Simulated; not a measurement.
Consider a (110) superlattice of 1 layers of C and 15 of BN (both in the zinc blende type), in-plane lattice that of C; the cell holds C2B15N15.

These are PBE (plane waves to 420 eV, PAW) values and carry that method's errors. Scalar-relativistic, without spin–orbit coupling; PBE gaps are too small against experiment. Its k-point mesh 9×7×1, Fermi–Dirac width 0.01 eV.

Problem. Predict its period and gap.

Solution. 
- period = 20.57 Å
- in-plane lattice vector = 2.525 Å
- strain of bulk BN held on this lattice, in plane and along the normal = -1.47 %, then +0.34 %
- PBE gap of the superlattice over the mesh and listed points off it = 4.11 eV
